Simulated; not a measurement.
Zn(S,O) alloys, zinc blende start, 32-atom cells

Cells and atoms relaxed. Order is of the mixed sites (0 random, negative unlike neighbours favoured); cells of high symmetry are ordered arrangements. Rows 2 to 4 are one and the same arrangement, a single O on the 16 anion sites repeated periodically, so their agreement says nothing of the spread between arrangements, and their slightly negative order follows from the cell's size. Sheared cells and those that changed their type are left out. Enthalpies are against end members in the zinc blende type. The zinc blende type need not be the stable form of ZnO, so that mixing against the stable forms can cost more.

These are PBE (plane waves to 420 eV, PAW) values and carry that method's errors. Scalar-relativistic, without spin–orbit coupling; PBE gaps are too small against experiment.

```tsv
site fractions	space group	order in the first shell	volume (Å³/atom)	mixing enthalpy (meV a site of the first mixed sublattice)	PBE gap (eV)
(1) S 0.812, O 0.188	Fmm2	-0.09	18.45	92	1.21
(2) S 0.938, O 0.062	I-43m	-0.07	19.57	34	1.69
(3) S 0.938, O 0.062	I-43m	-0.07	19.57	34	1.69
(4) S 0.938, O 0.062	I-43m	-0.07	19.57	34	1.69
```
